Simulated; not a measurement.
# A computed series for ZnGeP2: pressure series

Start from ZnGeP2 in the chalcopyrite structure (space group I-42d, No. 122; a = 5.3740 Å, c = 10.6255 Å).

Cell and atoms are relaxed at each pressure.

All numbers come from plane-wave PAW DFT at the LDA level (unnamed code 420 eV), no SOC.

Candidates:
(a) pressure 2.1 GPa
(b) pressure −1 GPa
(c) pressure 22.5 GPa
(d) pressure 30 GPa

Before the change:

Band gap: 1.00 eV

Question: Order them by band gap, lowest first.

Answer: (d) pressure 30 GPa (0.59 eV), (c) pressure 22.5 GPa (0.68 eV), (a) pressure 2.1 GPa (0.97 eV), (b) pressure −1 GPa (1.02 eV)

Load acts through the strain it causes; cell and atoms are relaxed under it. No phonon test of stability was made. No other phases were tried under pressure.
